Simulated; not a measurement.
Consider InP in the zinc blende structure (space group F-43m, No. 216; a = 5.9595 Å). Axes: x, y, z lie along the cube axes.

The values are results of Kohn–Sham DFT with the PBE functional, run with PAW and 420 eV plane waves, no spin-orbit coupling, not measurements.

Before the change:

| Item | Result |
|---|---|
| Pressure | 0.00 GPa |
| Shortest interatomic distance | 2.581 Å |

Modification: tensile biaxial strain of 1.25 % in the plane normal to [111], as in epitaxy on a mismatched substrate; the out-of-plane cell vector and the atoms relax.

What does the calculation give for the out-of-plane strain after the change?

The out-of-plane strain is -0.68 %.

How does this affect the energy relative to the base?

The energy goes up by 3.2 meV/atom.

How does this affect the pressure?

The pressure (mean of the normal stresses, compression positive) goes from zero to -1.03 GPa.

Predict the new shortest interatomic distance.

The shortest interatomic distance goes up by 0.0028 Å to 2.583 Å.

Stability against distortions was not tested.
